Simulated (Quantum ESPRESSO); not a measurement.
**Parameter sweep on Mg₁₄AlSb (P-6m2, 16 atoms in the cell)**

```yaml
crystal:
  lattice:
    - [6.51523, 0.00000, 0.00000]
    - [-3.25762, 5.64236, 0.00000]
    - [0.00000, 0.00000, 10.54059]
  atoms:
    - { symbol: Mg, position: [0.00031, 0.50016, 0.00000] }
    - { symbol: Mg, position: [0.49984, 0.99969, 0.00000] }
    - { symbol: Mg, position: [0.49984, 0.50016, 0.00000] }
    - { symbol: Mg, position: [0.99920, 0.49960, 0.50000] }
    - { symbol: Mg, position: [0.50040, 0.00080, 0.50000] }
    - { symbol: Mg, position: [0.50040, 0.49960, 0.50000] }
    - { symbol: Mg, position: [0.16724, 0.83276, 0.24732] }
    - { symbol: Mg, position: [0.66552, 0.83276, 0.75268] }
    - { symbol: Mg, position: [0.16724, 0.33448, 0.24732] }
    - { symbol: Mg, position: [0.16724, 0.83276, 0.75268] }
    - { symbol: Mg, position: [0.66552, 0.83276, 0.24732] }
    - { symbol: Mg, position: [0.16724, 0.33448, 0.75268] }
    - { symbol: Mg, position: [0.66667, 0.33333, 0.25029] }
    - { symbol: Mg, position: [0.66667, 0.33333, 0.74971] }
    - { symbol: Al, position: [0.00000, 0.00000, 0.00000] }
    - { symbol: Sb, position: [0.00000, 0.00000, 0.50000] }
```

Base run A: LDA (PZ), GBRV 1.5 ultrasoft (LDA) pseudopotentials (Quantum ESPRESSO), self-consistent single point.

Its settings: ecutwfc = 40 Ry; ecutrho = 200 Ry; occupations = smearing; smearing = marzari-vanderbilt; degauss = 0.019992 Ry; potentials = {Mg: mg_lda_v1.4.uspp.F.UPF, Al: al_lda_v1.uspp.F.UPF, Sb: sb_lda_v1.4.uspp.F.UPF}; K_POINTS = automatic 6 6 3 0 0 0; conv_thr = 1e-09 Ry; mixing_beta = 0.4.

The starting cell comes from a database of computed structures (which also holds hypothetical and non-ambient phases and stackings), without a prior relaxation at this level. Its lattice was rescaled by a random factor within 2.5 % of one. In the base run, with a pressure of about -4 GPa the cell is away from its equilibrium volume at this level. The run gives no clean gap (levels at the Fermi energy touch, overlap or are partly filled at this smearing), which alone does not show that the compound is a metal.

ΔF is the free energy per atom less that of run A. All runs keep the 6 × 6 × 3 k-mesh, which was not converged anew for each smearing. With no clean gap, the narrowest smearings need the densest meshes, so the changes in force show smearing and k-mesh error together, and the narrowest smearing is not the most accurate run by itself. 

Run A gave: pressure (GPa) -4.43; largest force (eV/Å) 0.063; TS (meV/atom) 1.5.

Runs:
- B: degauss = 0.000146997 Ry
- C: degauss = 0.000734986 Ry
- D: degauss = 0.0018375 Ry
- E: degauss = 0.0036749 Ry
- F: degauss = 0.0073499 Ry
- G: degauss = 0.011025 Ry
- H: degauss = 0.0147 Ry
- I: degauss = 0.02205 Ry
- J: degauss = 0.036749 Ry
- K: degauss = 0.058799 Ry

Problem. What does run G change against A?

Solution. The free energy hardly moves (within 1 meV/atom), the pressure stays at -4.43 GPa and the largest force goes from 0.063 to 0.076 eV/Å.

Problem. What does run B change against A?

Solution. The free energy stays essentially unchanged (within 1 meV/atom), the pressure moves little (-4.43 to -4.42 GPa) and the largest force goes from 0.063 to 0.098 eV/Å.

| run | ΔF (meV/atom) | pressure (GPa) | largest force (eV/Å) | TS (meV/atom) |
|---|---|---|---|---|
| A | 0.00 | -4.43 | 0.063 | 1.5 |
| B | 0.67 | -4.42 | 0.098 | 0.0 |
| C | 0.66 | -4.42 | 0.098 | 0.0 |
| D | 0.66 | -4.42 | 0.098 | 0.0 |
| E | 0.65 | -4.42 | 0.095 | 0.0 |
| F | 0.64 | -4.43 | 0.084 | 0.1 |
| G | 0.56 | -4.43 | 0.076 | 0.4 |
| H | 0.38 | -4.43 | 0.070 | 0.9 |
| I | -0.15 | -4.43 | 0.061 | 1.6 |
| J | -1.34 | -4.42 | 0.044 | 4.1 |
| K | -4.3 | -4.39 | 0.042 | 7.3 |
